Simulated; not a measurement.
Band offset of AlN/MgO (11-20) on AlN by the potential line-up, from a (11-20) superlattice of 7 layers of AlN and 7 of MgO (both in the wurtzite type), in-plane lattice that of AlN; the cell holds Al14N14Mg14O14 (MgO held in this type, which need not be the stable form). Offsets are the edge of MgO less that of AlN.

Methods: PBE (plane waves to 420 eV, PAW); HSE06 (plane waves to 420 eV, PAW). Geometries and values that name no level are of the first. No spin–orbit coupling; PBE gaps are too small against experiment. Its k-point mesh 5×5×1, Fermi–Dirac width 0.01 eV. HSE06 ran on meshes of its own (4×4×6); its edges and gaps are taken over the mesh and over extra points off it, mostly where PBE has its edges.

```csv
quantity (eV),AlN,MgO
valence edge over the bulk's mean potential (HSE06),2.729,1.479
conduction edge over the same (HSE06),8.110,6.575
```

In the superlattice the mean electrostatic potential energy in MgO lies -0.950 eV against that in AlN (PBE).

Work out the offsets and the type of alignment.

Valence: 1.479 − (2.729) + (-0.950) = -2.20 eV. Conduction: 6.575 − (8.110) + (-0.950) = -2.48 eV. The junction is type II (staggered).
